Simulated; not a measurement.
Start from GaN in the wurtzite structure (space group P6_3mc, No. 186).

```yaml
crystal:
  lattice:
    - [3.18312, 0.00000, 0.00000]
    - [-1.59156, 2.75667, 0.00000]
    - [0.00000, 0.00000, 5.18363]
  atoms:
    - { symbol: Ga, position: [0.66667, 0.33333, 0.00099] }
    - { symbol: Ga, position: [0.33333, 0.66667, 0.50099] }
    - { symbol: N, position: [0.66667, 0.33333, 0.62421] }
    - { symbol: N, position: [0.33333, 0.66667, 0.12421] }
```

The other end (x = 1) is AlN in the wurtzite structure (space group P6_3mc, No. 186): 10.40 Å³/atom, gap 4.88 eV.

Calculations: r2SCAN/PAW, scalar-relativistic without spin-orbit coupling.

Before the change:

| Property | Value |
|---|---|
| Volume per atom | 11.37 Å³ |
| Band gap | 2.35 eV |
| Gap character | direct at Γ |

Modification: a fraction x = 0.167 of the Ga sites is given to Al, ordered in a cell of 12 atoms (starting symmetry P31m) and fully relaxed.

Tabulated Pauling electronegativity and covalent radius: Ga 1.81, 1.22 Å; Al 1.61, 1.21 Å.

Starting cell:

```
CELL_PARAMETERS angstrom
      0.00000     0.00000    -5.15900
     -4.75200    -2.74357     0.00000
      0.00000     5.48714     0.00000
ATOMIC_POSITIONS crystal
  Ga 0.99901 0.66667 0.00000
  Ga 0.99901 0.00000 0.66667
  Ga 0.99901 0.33333 0.33333
  Ga 0.49901 0.00000 0.33333
  Ga 0.49901 0.33333 0.00000
  Al 0.49901 0.66667 0.66667
  N  0.37579 0.66667 0.00000
  N  0.37579 0.00000 0.66667
  N  0.37579 0.33333 0.33333
  N  0.87579 0.00000 0.33333
  N  0.87579 0.33333 0.00000
  N  0.87579 0.66667 0.66667
```

Task: Estimate the effect on the volume per atom, band gap, mean first-shell distances and gap character.

Result: The volume per atom decreases by 0.16 Å³ to 11.21 Å³; the band gap increases by 0.40 eV (2.35 eV → 2.75 eV); the mean first-shell distances amounts to Ga–N 1.948 Å (end compound: three bonds of 1.946 Å and one of 1.953 Å), Al–N 1.890 Å (end compound: three bonds of 1.888 Å and one of 1.900 Å); the gap character (in this cell's own zone, which can be folded) remains direct at Γ.

These are small ordered cells, not random alloys; other orderings at the same x differ. Whether these cells are dynamically stable was not tested. Labels are those of the standard path for the cell's own space group.
